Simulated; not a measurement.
Consider Nb in the bcc (W type) structure (space group Im-3m, No. 229; a = 3.311 Å; relaxed with 0.1 eV smearing). Axes: x, y, z lie along the cube axes.

Structures relaxed with PBE (PAW, scalar-relativistic without spin-orbit coupling).

Base:

Simulated powder pattern, Cu Kα1, λ = 1.54056 Å (kinematic, ideal powder, no thermal factors, no anomalous dispersion; the 8 strongest lines at most, above 2 %, up to 2θ = 90°):

```
2θ (°)  I/Imax (%)    hkl
------  ----------  -----
38.41          100  (110)
55.45           17  (200)
69.47           33  (211)
82.28           11  (220)
```

After one change:

Simulated powder pattern, Cu Kα1, λ = 1.54056 Å (kinematic, ideal powder, no thermal factors, no anomalous dispersion; the 8 strongest lines at most, above 2 %, up to 2θ = 90°):

| 2θ (°) | I/Imax (%) |
|---|---|
| 37.96 | 26 |
| 38.42 | 100 |
| 38.87 | 24 |
| 55.46 | 25 |
| 68.88 | 17 |
| 69.17 | 8.5 |
| 70.08 | 16 |
| 82.29 | 11 |

Problem. Name the change that was made.
(A) tensor shear ε_xy = +0.29 %
(B) tensor shear ε_xy = +0.57 %
(C) tensor shear ε_xy = +2.00 %
(D) tensor shear ε_xy = +1.14 %

Solution. D, tensor shear ε_xy = +1.14 %. Its volume per atom is 18.15 Å³ against 18.16 Å³, and its space group is Fmmm (No. 69).

The cells carry an imposed strain or load. No phonon test of stability was made. All final runs are without spin polarisation.
